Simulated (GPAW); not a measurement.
Band structure of Li2Se (P1, 3 atoms in the cell).

```
CELL_PARAMETERS angstrom
      0.00000     3.00000     3.00000
      3.00000     0.00000     3.00000
      3.00000     3.00000     0.00000
ATOMIC_POSITIONS crystal
  Li 0.25489 0.25246 0.24099
  Li 0.74785 0.73969 0.75816
  Se 0.99726 0.00785 0.00085
```

Method: PBE, GPAW PAW datasets PBE (gpaw-data 1.0.1) (plane waves; GPAW).

Settings: mode = pw; ecut = 550 eV; xc = PBE; kpts = 5 5 5; mesh shift (steps) = 0 0 0; occupations.name = fermi-dirac; occupations.width = 0.02 eV; nbands = -6; convergence.density = 1e-05 e/electron; convergence.bands = -4; symmetry.symmorphic = false; symmetry.tolerance = 0.0005; maxiter = 150; bandpath_npoints = 40.

The starting cell has typed, rounded lattice constants, without a prior relaxation at this level. Its atoms were displaced at random from the sites of space group no. 225.

**Question.** Predict the gap along the standard path and the places of the band edges.

**Answer.** The gap along the path is 2.91 eV, from Γ to X; the smallest direct gap on it is 3.33 eV.

Levels in eV from the top of the valence band on the SCF mesh, bands 1 to 8:
| point | 1 | 2 | 3 | 4 | 5 | 6 | 7 | 8 |
|---|---|---|---|---|---|---|---|---|
| Γ | -11.45 | -0.11 | -0.06 | 0.00 | 3.33 | 5.56 | 5.57 | 5.59 |
| X | -10.97 | -2.34 | -1.51 | -1.48 | 2.91 | 6.12 | 10.26 | 10.33 |
| W | -10.96 | -1.97 | -1.96 | -1.81 | 5.10 | 6.35 | 7.98 | 8.02 |
| K | -10.97 | -2.14 | -2.11 | -1.27 | 4.04 | 7.22 | 8.41 | 8.96 |
| L | -11.08 | -2.97 | -0.64 | -0.53 | 5.06 | 5.83 | 5.99 | 7.89 |
| U | -10.98 | -2.17 | -2.13 | -1.21 | 4.06 | 7.17 | 8.44 | 8.86 |
